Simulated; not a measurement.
CsPbBr3: response to strain

The reference is CsPbBr3 in the cubic perovskite structure (space group Pm-3m, No. 221).

```
CsPbBr3
1.0
    6.00278     0.00000     0.00000
    0.00000     6.00278     0.00000
    0.00000     0.00000     6.00278
Cs Pb Br
1 1 3
Cartesian
  0.00000   0.00000   0.00000
  3.00139   3.00139   3.00139
  0.00000   3.00139   3.00139
  3.00139   3.00139   0.00000
  3.00139   0.00000   3.00139
```

Cartesian axes are those of the cell as printed.

Strains are applied to the cell and any free atomic positions relax; under biaxial strain the out-of-plane vector relaxes too.

Method: PBE (plane waves to 420 eV, PAW, no spin-orbit coupling).

Notes on the quantities. energy relative to the base: free energy F.

```csv
change,band gap,hole mass,energy relative to the base
base,1.78 eV,0.18 mₑ (at R),0 meV/atom
"biaxial strain −3.69 %, plane normal [001], relaxed out of plane",1.30 eV,"0.18 mₑ out of plane, 0.13 mₑ in plane (at R)",+20 meV/atom
"biaxial strain −0.70 %, plane normal [001], relaxed out of plane",1.70 eV,"0.18 mₑ out of plane, 0.17 mₑ in plane (at R)",+0.6 meV/atom
"biaxial strain +4.86 %, plane normal [001], relaxed out of plane",1.88 eV,"0.16 mₑ out of plane, 0.27 mₑ in plane (at R)",+25 meV/atom
"biaxial strain +0.95 %, plane normal [110], relaxed out of plane",1.78 eV,–,+0.7 meV/atom
"biaxial strain +2.29 %, plane normal [111], relaxed out of plane",1.74 eV,"0.20 mₑ out of plane, 0.18 mₑ in plane (at R)",+2.8 meV/atom
isotropic strain −3.49 %,1.35 eV,0.12 mₑ (at R),+31 meV/atom
isotropic strain +3.38 %,2.06 eV,0.23 mₑ (at R),+23 meV/atom
tensor shear ε_xz = −2.02 %,1.73 eV,–,+1.0 meV/atom
```

With Pb present, leaving out spin-orbit coupling can change the band edges. Masses are band curvatures over ±0.01 Å⁻¹ around the edge. No phonon test of stability was made. Many cubic perovskites are stable only at high temperature; tilts and polar distortions were not tested. This is not the structure that CsPbBr3 has at room temperature and ambient pressure.

The program is a code for electronic structure.
